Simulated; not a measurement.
BAsO4 (I-4, No. 82, 6 atoms in the cell; start mp-3277) was calculated with PBEsol (plane waves, PAW).

Run with plane-wave cutoff 500 eV, 12×12×12 k mesh, Fermi–Dirac smearing 0.05 eV, scalar-relativistic PAW data made under PBE.

Cell (relaxed at this level):

```
CELL_PARAMETERS angstrom
     -2.25559     2.25559     3.39940
      2.25559    -2.25559     3.39940
      2.25559     2.25559    -3.39940
ATOMIC_POSITIONS crystal
  B  0.25000 0.75000 0.50000
  As 0.00000 0.00000 0.00000
  O  0.14370 0.02623 0.43557
  O  0.97377 0.40935 0.11748
  O  0.59065 0.70813 0.56443
  O  0.29187 0.85630 0.88252
```

Problem. Estimate the band gap that the calculation returns.

Solution. 
band gap: 4.60 eV (on the SCF k mesh)

Note: the relaxation could not lower the start's symmetry, so the cell can be a saddle point above a distorted one.

Spin–orbit coupling is not included.

A start named mp-… is a Materials Project structure, which need not be a measured phase.
